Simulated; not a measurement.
The parent structure is Ca in the fcc (Cu type) structure (space group Fm-3m, No. 225; a = 5.527 Å; relaxed with 0.1 eV smearing). Axes: x, y, z lie along the cube axes.

Calculations: PBE, PAW, 420 eV (spin-orbit coupling left out).

Strains are applied to the cell and any free atomic positions relax; under biaxial strain the out-of-plane vector relaxes too.

One change was made to it. Results:

```json
[
 {"quantity": "energy relative to the base (free energy F)", "base": "0 meV/atom", "after": "+3.0 meV/atom"},
 {"quantity": "pressure (mean of the normal stresses, compression positive)", "base": "0.0 GPa", "after": "-0.4 GPa"}
]
```

Problem. Which of these changes matches the shifts?
A) biaxial strain +2.08 %, plane normal [111], relaxed out of plane
B) biaxial strain +0.83 %, plane normal [111], relaxed out of plane
C) biaxial strain +1.67 %, plane normal [111], relaxed out of plane

Solution. C, biaxial strain +1.67 %, plane normal [111], relaxed out of plane. For comparison, the energy relative to the base in the other runs: biaxial strain +2.08 %, plane normal [111], relaxed out of plane gives +4.6 meV/atom; biaxial strain +0.83 %, plane normal [111], relaxed out of plane gives +0.7 meV/atom.

No phonon test of stability was made.
